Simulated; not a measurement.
1T (CdI2-type) PtTe2, treated with r²SCAN+rVV10 (plane waves, PAW).

Settings: plane-wave cutoff 600 eV, 18×18×12 k mesh (along the axes of the cell as run), Fermi–Dirac smearing 0.065 eV (set by the program), scalar-relativistic PAW data made under PBE.

Computed at the level's own relaxed cell.

```
PtTe2
1.0
    4.04202     0.00000     0.00000
   -2.02101     3.50049     0.00000
    0.00000     0.00000     5.29311
Te Pt
2 1
Direct
  0.33333   0.66667   0.25725
  0.66667   0.33333   0.74275
  0.00000   0.00000   0.00000
```

Task: Give the elastic tensor (Voigt notation, GPa, ions relaxed, in the Cartesian axes of the cell as printed).

Result: 
```
  164.2    52.9    32.7   -18.1     0.0     0.0
   52.9   164.2    32.7    18.1     0.0     0.0
   32.7    32.7    47.0     0.0     0.0     0.0
  -18.1    18.1     0.0    32.3     0.0     0.0
    0.0     0.0     0.0     0.0    32.3   -18.1
    0.0     0.0     0.0     0.0   -18.1    55.7
```

Spin–orbit coupling is not included.
